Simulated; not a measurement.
Take Li2NiO2 (space group P-3m1, No. 164; a = 3.136 Å, c = 5.029 Å; ferromagnetic; a cell from a computed database, its experimental status unchecked) as the base.

(Cell as relaxed with PBE.)

Levels (PAW, earlier PAW set): PBE (420 eV, scalar-relativistic without spin-orbit coupling); PBEsol (420 eV, no spin-orbit coupling).

Each level relaxes its own structure.

| quantity | PBE | PBEsol |
|---|---|---|
| volume per atom | 8.56 Å³ | 8.21 Å³ |
| lattice parameter a | 3.136 Å | 3.099 Å |
| lattice parameter c | 5.029 Å | 4.933 Å |
| band gap | 1.38 eV | 1.20 eV |
| gap character | indirect, k = (0, 1/4, -0.429) in the run's primitive reciprocal basis → H–A (56 % along) | indirect, A → H–A (56 % along) |
| magnetic state | ferromagnetic | ferromagnetic |
| largest site moment | 1.53 μB | 1.51 μB |

PBE's volume per atom lies 0.359 Å³ above PBEsol's (4.4 %); PBE's lattice parameter a lies 0.037 Å above PBEsol's (1.2 %); PBE's lattice parameter c lies 0.096 Å above PBEsol's (2.0 %); PBE's band gap lies 0.18 eV above PBEsol's; they disagree on the gap character; the two agree on the magnetic state. Neither level is exact; PBEsol is the comparison here, not a measurement.

Stability against distortions was not tested. No Hubbard U is applied and the magnetic state is the run's own (Li2NiO2 ferromagnetic); other magnetic orders, which need larger cells, were not tried and can change the gap.
